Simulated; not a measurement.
Step 3 of a relaxation of a melt-quenched model of amorphous Si30N38O3. It is a model cell: composition and starting density were chosen by hand, and all elements were melted together.

```yaml
crystal:
  lattice:
    - [9.30772, 0.00000, 0.00000]
    - [0.00000, 9.30772, 0.00000]
    - [0.00000, 0.00000, 9.30772]
  atoms:
    - { symbol: Si, position: [0.44519, 0.38405, 0.38697] }
    - { symbol: Si, position: [0.28662, 0.25346, 0.02961] }
    - { symbol: Si, position: [0.67812, 0.54826, 0.18184] }
    - { symbol: Si, position: [0.55353, 0.07586, 0.52919] }
    - { symbol: Si, position: [0.22841, 0.76548, 0.33533] }
    - { symbol: Si, position: [0.35790, 0.95117, 0.20057] }
    - { symbol: Si, position: [0.93366, 0.60549, 0.35460] }
    - { symbol: Si, position: [0.20096, 0.50919, 0.18243] }
    - { symbol: Si, position: [0.59083, 0.72530, 0.84986] }
    - { symbol: Si, position: [0.02747, 0.19926, 0.84122] }
    - { symbol: Si, position: [0.58727, 0.44772, 0.97547] }
    - { symbol: Si, position: [0.08836, 0.91060, 0.83475] }
    - { symbol: Si, position: [0.02571, 0.11006, 0.59735] }
    - { symbol: Si, position: [0.95277, 0.00643, 0.11253] }
    - { symbol: Si, position: [0.20332, 0.76104, 0.01846] }
    - { symbol: Si, position: [0.05437, 0.27811, 0.31266] }
    - { symbol: Si, position: [0.77890, 0.52182, 0.73042] }
    - { symbol: Si, position: [0.83851, 0.82477, 0.60121] }
    - { symbol: Si, position: [0.28848, 0.08956, 0.47020] }
    - { symbol: Si, position: [0.34928, 0.60031, 0.61269] }
    - { symbol: Si, position: [0.02569, 0.64591, 0.67691] }
    - { symbol: Si, position: [0.68342, 0.84206, 0.28803] }
    - { symbol: Si, position: [0.75522, 0.37483, 0.40393] }
    - { symbol: Si, position: [0.39567, 0.87448, 0.75063] }
    - { symbol: Si, position: [0.53995, 0.01019, 0.02741] }
    - { symbol: Si, position: [0.12653, 0.48360, 0.85538] }
    - { symbol: Si, position: [0.80101, 0.23257, 0.07937] }
    - { symbol: Si, position: [0.57526, 0.23806, 0.84795] }
    - { symbol: Si, position: [0.75552, 0.25420, 0.63097] }
    - { symbol: Si, position: [0.83115, 0.04567, 0.37779] }
    - { symbol: N, position: [0.60647, 0.43428, 0.31391] }
    - { symbol: N, position: [0.45572, 0.69849, 0.72180] }
    - { symbol: N, position: [0.74898, 0.40687, 0.08383] }
    - { symbol: N, position: [0.92697, 0.67427, 0.52135] }
    - { symbol: N, position: [0.18967, 0.56436, 0.69597] }
    - { symbol: N, position: [0.54491, 0.92620, 0.19545] }
    - { symbol: N, position: [0.25219, 0.83657, 0.85743] }
    - { symbol: N, position: [0.67609, 0.91342, 0.46726] }
    - { symbol: N, position: [0.92809, 0.41794, 0.34413] }
    - { symbol: N, position: [0.16449, 0.30803, 0.89235] }
    - { symbol: N, position: [0.95144, 0.51790, 0.79731] }
    - { symbol: N, position: [0.93027, 0.14150, 0.98291] }
    - { symbol: N, position: [0.93493, 0.97684, 0.51547] }
    - { symbol: N, position: [0.66197, 0.40210, 0.81840] }
    - { symbol: N, position: [0.82413, 0.93628, 0.22348] }
    - { symbol: N, position: [0.10107, 0.63607, 0.28634] }
    - { symbol: N, position: [0.30808, 0.77666, 0.16528] }
    - { symbol: N, position: [0.92814, 0.15933, 0.24256] }
    - { symbol: N, position: [0.17352, 0.32196, 0.17654] }
    - { symbol: N, position: [0.11996, 0.06707, 0.75068] }
    - { symbol: N, position: [0.74499, 0.42924, 0.57525] }
    - { symbol: N, position: [0.44152, 0.33409, 0.95482] }
    - { symbol: N, position: [0.92126, 0.22942, 0.69404] }
    - { symbol: N, position: [0.05553, 0.88700, 0.02336] }
    - { symbol: N, position: [0.76955, 0.67077, 0.27600] }
    - { symbol: N, position: [0.35805, 0.08120, 0.06649] }
    - { symbol: N, position: [0.24505, 0.95534, 0.34661] }
    - { symbol: N, position: [0.53606, 0.90156, 0.87877] }
    - { symbol: N, position: [0.73281, 0.70208, 0.73559] }
    - { symbol: N, position: [0.98085, 0.81409, 0.73306] }
    - { symbol: N, position: [0.61132, 0.15428, 0.69047] }
    - { symbol: N, position: [0.58754, 0.62320, 0.02277] }
    - { symbol: N, position: [0.73244, 0.19064, 0.44850] }
    - { symbol: N, position: [0.38933, 0.99817, 0.60635] }
    - { symbol: N, position: [0.18161, 0.57573, 0.00886] }
    - { symbol: N, position: [0.65394, 0.14748, 0.99747] }
    - { symbol: N, position: [0.13195, 0.19886, 0.46962] }
    - { symbol: N, position: [0.43602, 0.19142, 0.41665] }
    - { symbol: O, position: [0.41499, 0.45052, 0.54771] }
    - { symbol: O, position: [0.30924, 0.70890, 0.47804] }
    - { symbol: O, position: [0.35268, 0.48989, 0.27426] }
```

All values below come from PBE, scalar-relativistic without spin-orbit coupling (plane waves to 420 eV, PAW). Sampling: the zone centre alone; Fermi-Dirac width 0.02 eV; no spin polarisation.

Q: Give the forces on the atoms.

A: 
| atom | Fx | Fy | Fz |
|---|---|---|---|
| Si1 | 0.05 | 0.03 | -0.05 |
| Si2 | -0.03 | -0.04 | 0.05 |
| Si3 | 0.04 | -0.11 | -0.17 |
| Si4 | -0.04 | -0.10 | -0.04 |
| Si5 | 0.06 | -0.03 | -0.07 |
| Si6 | 0.04 | 0.09 | -0.05 |
| Si7 | 0.01 | 0.00 | 0.02 |
| Si8 | 0.02 | -0.08 | 0.09 |
| Si9 | -0.02 | 0.08 | 0.01 |
| Si10 | -0.09 | -0.07 | 0.07 |
| Si11 | -0.14 | 0.02 | -0.02 |
| Si12 | 0.09 | 0.07 | 0.12 |
| Si13 | 0.08 | 0.05 | -0.09 |
| Si14 | -0.06 | 0.00 | 0.11 |
| Si15 | -0.01 | 0.09 | -0.07 |
| Si16 | -0.08 | -0.04 | -0.03 |
| Si17 | -0.06 | -0.04 | -0.01 |
| Si18 | 0.32 | -0.03 | 0.11 |
| Si19 | 0.04 | -0.04 | 0.05 |
| Si20 | 0.09 | -0.03 | -0.07 |
| Si21 | 0.01 | -0.07 | -0.05 |
| Si22 | 0.10 | 0.05 | 0.06 |
| Si23 | -0.01 | -0.09 | 0.03 |
| Si24 | 0.09 | 0.09 | -0.05 |
| Si25 | 0.00 | -0.02 | 0.15 |
| Si26 | -0.06 | 0.01 | -0.02 |
| Si27 | -0.06 | 0.01 | -0.07 |
| Si28 | 0.12 | 0.10 | 0.09 |
| Si29 | -0.22 | 0.19 | -0.01 |
| Si30 | -0.10 | 0.01 | -0.11 |
| N31 | -0.05 | -0.07 | 0.07 |
| N32 | -0.07 | -0.05 | -0.03 |
| N33 | 0.07 | 0.00 | 0.07 |
| N34 | -0.06 | 0.02 | -0.01 |
| N35 | 0.00 | -0.01 | 0.06 |
| N36 | -0.07 | 0.00 | -0.06 |
| N37 | -0.12 | -0.05 | 0.02 |
| N38 | -0.08 | 0.18 | 0.00 |
| N39 | 0.02 | 0.02 | -0.02 |
| N40 | -0.01 | 0.08 | 0.01 |
| N41 | 0.07 | 0.02 | 0.01 |
| N42 | 0.12 | 0.05 | -0.04 |
| N43 | -0.22 | -0.04 | -0.06 |
| N44 | 0.17 | -0.15 | 0.03 |
| N45 | 0.00 | 0.09 | -0.13 |
| N46 | -0.02 | 0.01 | 0.00 |
| N47 | -0.03 | -0.04 | -0.06 |
| N48 | 0.14 | -0.04 | 0.11 |
| N49 | 0.00 | 0.05 | 0.01 |
| N50 | -0.10 | 0.04 | 0.03 |
| N51 | -0.07 | 0.06 | 0.02 |
| N52 | 0.01 | 0.08 | -0.07 |
| N53 | 0.03 | -0.09 | 0.03 |
| N54 | 0.10 | -0.11 | -0.05 |
| N55 | 0.01 | 0.03 | 0.05 |
| N56 | -0.03 | -0.01 | 0.04 |
| N57 | -0.05 | 0.07 | 0.00 |
| N58 | 0.01 | -0.06 | -0.02 |
| N59 | 0.00 | 0.05 | -0.01 |
| N60 | -0.05 | -0.11 | -0.02 |
| N61 | 0.06 | -0.03 | 0.00 |
| N62 | 0.00 | 0.00 | -0.12 |
| N63 | 0.15 | 0.02 | 0.01 |
| N64 | -0.07 | -0.05 | 0.01 |
| N65 | -0.02 | -0.01 | 0.00 |
| N66 | -0.01 | -0.04 | -0.05 |
| N67 | 0.06 | -0.05 | 0.04 |
| N68 | 0.04 | 0.02 | -0.02 |
| O69 | -0.09 | 0.03 | 0.06 |
| O70 | 0.02 | 0.01 | 0.14 |
| O71 | -0.03 | -0.02 | -0.03 |
(forces in eV/Å)
